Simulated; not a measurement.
Worked example: self-consistent single point of Rb₂CuBiF₆ (Fm-3m, 10 atoms in the cell) in the unnamed code.

Method of the run: PBE0, default PAW files made with PBE (plane waves; the unnamed code).

```xyz
10
Lattice="0.0000 4.5233 4.5233 4.5233 0.0000 4.5233 4.5233 4.5233 0.0000" Properties=species:S:1:pos:R:3 pbc="T T T"
Rb     6.7850     6.7850     6.7850
Rb     2.2617     2.2617     2.2617
Cu     4.5233     4.5233     4.5233
Bi     0.0000     0.0000     0.0000
F      2.2924     4.5233     4.5233
F      6.7542     4.5233     4.5233
F      4.5233     2.2924     4.5233
F      4.5233     6.7542     4.5233
F      4.5233     4.5233     2.2924
F      4.5233     4.5233     6.7542
```

Reference input (self-consistent single point, DFT, PBE0, plane waves, default PAW files made with PBE): basis.ecutwfc = 420 eV; kpoints.mp_grid.grid = 3 3 3; hamiltonian.xc = pbe0; hamiltonian.pseudopotentials = {kind: paw} (the program's default PAW files); scf.occupations.method = fixed. This run's input differs from it in these lines:

Unnamed-code input:
```diff
@@ -17,3 +17,3 @@
 basis:
-  ecutwfc: 420.0
+  ecutwfc: 380.0
 kpoints:
```

Output (repeated stretches shortened):

```
   [... inner SCF lines left out ...]
SCF 1 stopped early in 5 iterations: F = -30412.100769 eV  dr2 = 5.99e-5
Functional: x = 0.75 pbe(κ = 0.804, μ = 0.2195149727645171) + 0.25 exact, c = pbe(β = 0.06672455060314922)
Exchange kernel: α = 0.2500, full range, Wigner–Seitz truncation, v(0) = 10133.4623 eV·Å³, q-mesh 3×3×3, nearest image of the exchange supercell L = 19.19 Å, …
SCF 2 stopped early in 7 iterations: F = -30415.973845 eV  dr2 = 1.49e-5
hybrid outer 1: dexx = +7.425e-2 eV, tail = 2.41e-4 eV
   [... lines left out ...]
hybrid outer 2: dexx = +6.153e-6 eV, tail = 1.99e-7 eV, Δε = 7.21e-3 eV (about 2.65e-4 eV left of the loop's levels), ΔF = 1.60e-2 eV/Å (tail 2.71e-3)
Exchange kernel: α = 0.2500, full range, Wigner–Seitz truncation, v(0) = 10133.4623 eV·Å³, q-mesh 3×3×3, nearest image of the exchange supercell L = 19.19 Å, …
SCF 4 converged in 2 iterations: F = -30415.974338 eV  dr2 = 8.01e-10
hybrid outer 3: dexx = +4.219e-9 eV, tail = 1.86e-9 eV, Δε = 3.22e-4 eV (about 5.09e-5 eV left of the loop's levels), ΔF = 2.67e-4 eV/Å (tail 2.62e-4)
hybrid SCF converged: 3 outer / 14 inner (+5 warm-up), last move |dexx| = 4.22e-9 eV, tail = 1.86e-9 eV
Stability not checked (fock_operator)
Free energy (F): -30415.974338 eV
Frozen-core exchange: fock
Internal energy: -30415.974338 eV  (E = F + TS)
E sigma→0 (E₀):  -30415.974338 eV
Fermi energy:    5.318384 eV
--- Forces (eV/Å), atoms counted from 1 ---
  atom   1  Rb     0.00000000    -0.00000000     0.00000000
  atom   2  Rb     0.00000000    -0.00000000     0.00000000
  atom   3  Cu     0.00000000    -0.00000000     0.00000000
  atom   4  Bi     0.00000000    -0.00000000     0.00000000
   [... lines left out ...]
  atom  10  F      0.00000000     0.00000000     0.49145299
--- Stress (GPa, compression-positive) ---
       -1.607238      -0.000000      -0.000000
       -0.000000      -1.607238      -0.000000
        0.000000      -0.000000      -1.607238
  P = ⅓ Tr σ = -1.6072 GPa (-16.072 kbar)
  The stress holds the Pulay correction. Without it, at fixed plane waves, as pw.x and ABINIT print it: P = -3.0946 GPa
```

The run converged, with 19 iterations in all over 4 SCF loops. Against the reference run the free energy goes up by 12.2 meV/atom, the pressure moves little (-1.62 to -1.61 GPa), the largest force hardly changes (0.490 to 0.491 eV/Å) and the gap on the mesh moves little (3.571 to 3.568 eV).

The starting cell comes from a database of computed structures (which also holds hypothetical and non-ambient phases and stackings), without a prior relaxation at this level. Spin-orbit coupling is off. The unnamed code's pressure includes its estimate of the finite-basis (Pulay) stress. Without the estimate this run gives -3.09 GPa. The cutoff lies below the one recommended for these files.

Cost on one core of a shared machine: roughly 80 s.
